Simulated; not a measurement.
Consider a 16-atom cell of (Cd,Hg)Te started in the zinc blende structure, site fractions Cd 0.625, Hg 0.375, short-range order -0.07 in the first shell of the mixed sites (0 is random, a negative value favours unlike neighbours), space group R3m at the end, an ordered arrangement that its symmetry holds. Its start:

```yaml
crystal:
  lattice:
    - [-0.00032, 6.63620, 6.63620]
    - [6.63620, -0.00032, 6.63620]
    - [6.63620, 6.63620, -0.00032]
  atoms:
    - { symbol: Cd, position: [0.00006, 0.00006, 0.00000] }
    - { symbol: Cd, position: [0.99997, 0.99997, 0.49997] }
    - { symbol: Hg, position: [0.00004, 0.49997, 0.99997] }
    - { symbol: Cd, position: [0.00006, 0.50000, 0.50006] }
    - { symbol: Hg, position: [0.49997, 0.00004, 0.99997] }
    - { symbol: Cd, position: [0.50000, 0.00006, 0.50006] }
    - { symbol: Cd, position: [0.50005, 0.50005, 0.00005] }
    - { symbol: Hg, position: [0.49997, 0.49997, 0.50004] }
    - { symbol: Te, position: [0.12381, 0.12381, 0.12612] }
    - { symbol: Te, position: [0.12503, 0.12503, 0.62503] }
    - { symbol: Te, position: [0.12544, 0.62562, 0.12562] }
    - { symbol: Te, position: [0.12381, 0.62612, 0.62381] }
    - { symbol: Te, position: [0.62562, 0.12543, 0.12562] }
    - { symbol: Te, position: [0.62612, 0.12381, 0.62381] }
    - { symbol: Te, position: [0.62442, 0.62442, 0.12442] }
    - { symbol: Te, position: [0.62562, 0.62562, 0.62543] }
```

The mixing enthalpy is taken against the end members in the zinc blende type, relaxed in the same cell and mesh.

All values below come from PBE (plane waves to 420 eV, PAW). Spin–orbit coupling is left out; with elements this heavy it can move edges by tenths of an eV. Its k-point mesh 4×4×4, Fermi–Dirac width 0.01 eV.

```json
[
 {"end member": "CdTe", "weight": "0.625", "volume per atom (Å³)": "36.26", "PBE gap (eV)": "0.58"},
 {"end member": "HgTe", "weight": "0.375", "volume per atom (Å³)": "36.93", "PBE gap (eV)": "0.00"}
]
```

**Question.** Predict the alloy's volume, bond lengths, mixing enthalpy and gap.

**Answer.** The volume per atom is 36.46 Å³ and the Cd–Te bonds is 2.868 Å on average, from 2.866 to 2.869 (20). The Hg–Te bonds is 2.878 Å on average, from 2.876 to 2.880 (12) and the mixing enthalpy per site of the mixed sublattice is 6 meV. The departure of the mean lattice parameter from Vegard's line is under 0.15 %, inside the noise of the relaxations and the PBE gap over the mesh and listed points off it comes out as closed or nearly so.
